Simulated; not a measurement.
# A self-consistent single point of a (001) slab of Ru (cut from a parent of space group no. 194; 4 atoms in the cell) with the unnamed code

Level of theory: LDA (PW92), default PAW files made with PBE (plane waves; the unnamed code).

This input was run:

Unnamed-code input:
```yaml
# Ru
crystal:
  lattice:
    - [2.640417, 0.000000, 0.000000]
    - [-1.320208, 2.286668, 0.000000]
    - [0.000000, 0.000000, 22.481900]
  atoms:
    - { symbol: Ru, position: [0.000000, 0.000000, 0.644158] }
    - { symbol: Ru, position: [0.000000, 0.000000, 0.451946] }
    - { symbol: Ru, position: [0.333333, 0.666667, 0.355842] }
    - { symbol: Ru, position: [0.666667, 0.333333, 0.548050] }
kpoints:
  mp_grid:
    grid: [14, 14, 1]
hamiltonian:
  xc: lda
  pseudopotentials:
    kind: paw
scf:
  occupations:
    method: gaussian
    width: 0.136 eV
output:
  forces: true
  eigenvalues: true
  stress: true
```

Output (repeated stretches shortened):

```
WARN the atoms were moved onto the symmetric positions of the space group found under crystal.symmetry.tolerance 1.0e-5 (fractional …
WARN basis.ecutwfc = 420 eV, the default
WARN dft: RAYON_NUM_THREADS=1 ignored (pool sized by the plan → 1); use --threads N
Pseudopotentials: kind: paw
Pseudopotential: Ru, paw, valence charge 16
Crystal: 4 atoms, lattice volume = 135.740 Å³
Basis set: ecut = 420 eV, 2733 PW (Γ)
Bands: 39, of which v1, the nominal top of the filled ones, is band 32 counted from 1 (31 counted from 0)
Symmetry: 6 space group operations
Space group: P3m1 (ITA 156), of the structure as read, at distance tolerance 5.1e-5 Å
k-points: 24 of 196 (time reversal used)
PAW frozen core: Ru, regenerated for the run's functional, and the local potential with it
Initial density: superposition of atomic densities (neutral atoms: chi_scale 0, normalization atom), corrected by the library's trained network
Initial wavefunctions: pseudopotential atomic-orbital guess
Eigensolver: davidson
Functional: x = slater, c = lda
SCF iter   1: F=—  HF=-23030.518817 eV  |F-HF|=—  |Δ(HF+E_count)|=         —  Δρ=1.03e-2  dr2=5.48e-1  ethr=1.77e-3  ⟨swp⟩=7.8  Hψ=4258  notcnv=0
all-band conjugate gradients solve this SCF's bands
preconditioner: auto → LDOS
SCF iter   2: F=—  HF=-23030.500575 eV  |F-HF|=—  |Δ(HF+E_count)|=   1.82e-2  Δρ=4.83e-3  dr2=4.01e-2  ethr=8.56e-4  ⟨swp⟩=2.6  Hψ=1522  notcnv=0  defer=17
SCF iter   3: F=—  HF=-23030.498255 eV  |F-HF|=—  |Δ(HF+E_count)|=   2.32e-3  Δρ=3.38e-3  dr2=2.15e-2  ethr=6.27e-5  ⟨swp⟩=3.2  Hψ=2122  notcnv=0  defer=17
SCF iter   4: F=—  HF=-23030.492577 eV  |F-HF|=—  |Δ(HF+E_count)|=   5.68e-3  Δρ=4.92e-4  dr2=1.31e-3  ethr=3.36e-5  ⟨swp⟩=2.8  Hψ=1604  notcnv=0  defer=17
SCF iter   5: F=—  HF=-23030.492473 eV  |F-HF|=—  |Δ(HF+E_count)|=   1.04e-4  Δρ=1.95e-4  dr2=7.68e-5  ethr=2.05e-6  ⟨swp⟩=2.3  Hψ=1434  notcnv=0  defer=17
SCF iter   6: F=—  HF=-23030.492492 eV  |F-HF|=—  |Δ(HF+E_count)|=   1.92e-5  Δρ=3.76e-5  dr2=6.42e-6  ethr=1.20e-7  ⟨swp⟩=2.0  Hψ=1368  notcnv=0  defer=4
SCF iter   7: F=—  HF=-23030.492491 eV  |F-HF|=—  |Δ(HF+E_count)|=   4.24e-7  Δρ=1.71e-5  dr2=9.62e-7  ethr=1.00e-8  ⟨swp⟩=2.2  Hψ=1399  notcnv=0  defer=2
SCF iter   8: F=—  HF=-23030.492492 eV  |F-HF|=—  |Δ(HF+E_count)|=   1.95e-7  Δρ=6.14e-6  dr2=2.62e-7  ethr=1.50e-9  ⟨swp⟩=3.0  Hψ=1566  notcnv=0  defer=2
SCF iter   9: F=-23030.492492 eV  HF=-23030.492492 eV  |F-HF|=2.48e-8  |Δ(HF+E_count)|=   1.64e-8  Δρ=2.20e-6  dr2=3.38e-8  ethr=1.56e-10  ⟨swp⟩=10.3  Hψ=4128  notcnv=0
SCF 1 converged in 9 iterations: F = -23030.492492 eV  dr2 = 3.38e-8
SCF converged after 9 iterations
Free energy (F): -23030.492492 eV
Harris-Foulkes:  -23030.492492 eV  (|F-HF|=2.48e-8)
Internal energy: -23030.436883 eV  (E = F + TS)
E sigma→0 (E₀):  -23030.464688 eV
Entropy (-TS):   -0.055608 eV (-13.902 meV/atom)
Fermi energy:    6.032610 eV
--- Per-component energies (eV) ---
  E_band       = -1320.664365
  E_kinetic    = 2057.486525
  E_local      = -94288.866631  (includes V_loc(G=0)·N_el)
  E_nonlocal   = 1396.006131
  E_hartree    = 45683.927791
  E_xc         = -756.037157
  E_vxc        = -952.850766  (∫ρ·V_xc dr)
  E_paw        = -13366.149249  (= ΣΔE_a)
  E_vpaw       = -900.320771  (= ΣTr[D̂ρ^β])
  E_aug_tail   = -0.000980  (compensation charges beyond the density's cutoff)
  E_ewald      = 36240.909946
  E_core_change = 2.286740  (= ΣΔE_core)
  E_smearing   = -0.055608  (= −TS)
  E_closure    = 0.000000  (closes the sum)
  Σ components = -23030.492492   (vs F -23030.492492, Δ=0.00e0)
--- Forces (eV/Å), atoms counted from 1 ---
  atom   1  Ru    -0.00000000    -0.00000000    -1.08561181
  atom   2  Ru    -0.00000000    -0.00000000    -0.30561836
  atom   3  Ru     0.00000000     0.00000000     0.55349913
  atom   4  Ru     0.00000000     0.00000000     0.83763741
  max |Σ_I F_I| component: 9.36e-5 eV/Å
--- Stress (GPa, compression-positive) ---
       -3.113881      -0.000000      -0.000000
       -0.000000      -3.113881      -0.000000
       -0.000000      -0.000000      -4.812702
  P = ⅓ Tr σ = -3.6802 GPa (-36.802 kbar)
  The stress holds the Pulay correction. Without it, at fixed plane waves, as pw.x and ABINIT print it: P = -3.6913 GPa
--- Band table (eV; the first three rows and the last of 24) ---
  k-point 0: bands = ["-67.0271", "-66.9220", "-66.6398", "-66.5934", "-37.4558", "-37.0057", "-36.5411", "-36.5371", "-36.5371", "-36.4568", "-36.4568", "-36.3767", "-36.1646", "-36.1646", "-36.1261", "-36.1261", "-1.6970", "-0.5334", "-0.1321", [...]
  k-point 1: bands = ["-67.0185", "-66.9156", "-66.6331", "-66.5867", "-37.4405", "-37.0038", "-36.5835", "-36.5711", "-36.5507", "-36.4679", "-36.4667", "-36.3822", "-36.2097", "-36.1753", "-36.1715", "-36.1368", "-1.5005", "-0.3418", "0.0450", [...]
  k-point 2: bands = ["-66.9942", "-66.8978", "-66.6144", "-66.5678", "-37.3976", "-37.0089", "-36.7096", "-36.6727", "-36.5881", "-36.4947", "-36.4755", "-36.4079", "-36.3300", "-36.2890", "-36.2051", "-36.1668", "-0.9642", "0.1491", "0.4939", [...]
  k-point 23: bands = ["-66.8081", "-66.7987", "-66.4873", "-66.4396", "-37.3394", "-37.2948", "-37.2072", "-37.0721", "-36.9914", "-36.9559", "-36.7885", "-36.7557", "-36.6494", "-36.6101", "-36.4791", "-36.4256", "0.6832", "1.0894", "1.3812", [...]
```

The run converged in 9 iterations.

The starting cell was generated: these elements placed on a structure prototype, without a prior relaxation; its close-packed layers stack ABAC (double hcp), not ABAB as in ruthenium's stable hcp phase, which has the same space group. The slab is cut from that crystal, and its faces are unrelaxed. Its lattice was rescaled in the plane by a random factor within 2.5 % of one. Spin polarisation is off. The two faces of this cut differ, and no dipole correction was used. Forces in this geometry exceed 1 eV/Å.
